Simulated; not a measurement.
The parent structure is V$_{2}$O$_{3}$ in the corundum structure (space group R-3c, No. 167; a = 4.7746 Å, c = 14.2284 Å (hexagonal axes); ferromagnetic).

Structures relaxed with PBEsol (PAW, spin-orbit coupling left out).

Base:

Simulated powder pattern, Cu Kα1, λ = 1.54056 Å (kinematic, ideal powder, no thermal factors, no anomalous dispersion; the 14 strongest lines at most, above 2 %, up to 2θ = 90°):

| 2θ (°) | I/Imax (%) | hkl |
|---|---|---|
| 24.89 | 71 | (012) |
| 33.20 | 63 | (104) |
| 37.65 | 65 | (110) |
| 37.91 | 8.6 | (006) |
| 42.35 | 27 | (113) |
| 45.66 | 10 | (202) |
| 51.05 | 19 | (024) |
| 54.50 | 100 | (116) |
| 60.61 | 8.8 | (122) |
| 65.14 | 16 | (214) |
| 67.95 | 33 | (300) |
| 69.85 | 10 | (1 0 10) |
| 80.38 | 6.5 | (220) |
| 80.54 | 6.9 | (036) |

Modification: every V is replaced by Mg; the structure is relaxed again.

After the change:

Simulated powder pattern, Cu Kα1, λ = 1.54056 Å (kinematic, ideal powder, no thermal factors, no anomalous dispersion; the 14 strongest lines at most, above 2 %, up to 2θ = 90°):

```
2θ (°)  d (Å)  I/Imax (%)       hkl
------  -----  ----------  --------
23.53   3.777          42     (012)
33.05   2.708          78     (104)
33.98   2.636          33     (110)
39.63   2.272         100     (113)
48.14   1.889          44     (024)
53.62   1.708          81     (116)
58.44   1.578         7.2     (018)
60.23   1.535          36     (214)
60.82   1.522          64     (300)
72.66   1.300         9.2     (119)
73.30   1.290          12  (1 0 10)
75.06   1.264         7.0     (223)
81.09   1.185         8.5     (134)
85.37   1.136          16     (226)
```

The indices refer to each structure's own conventional cell; one index is shown for lines that coincide.

The magnetic state is the one reached from the starting moments; the real material's order can differ, and small cells can't hold many antiferromagnetic ones. Whether these cells are dynamically stable was not tested. As relaxed here, Mg2O3 is a hypothetical phase, not in the database extracts checked. No Hubbard U is applied, and correlation can decide whether such a compound is a metal. The base started in C2/c and relaxed to R-3c at this level.
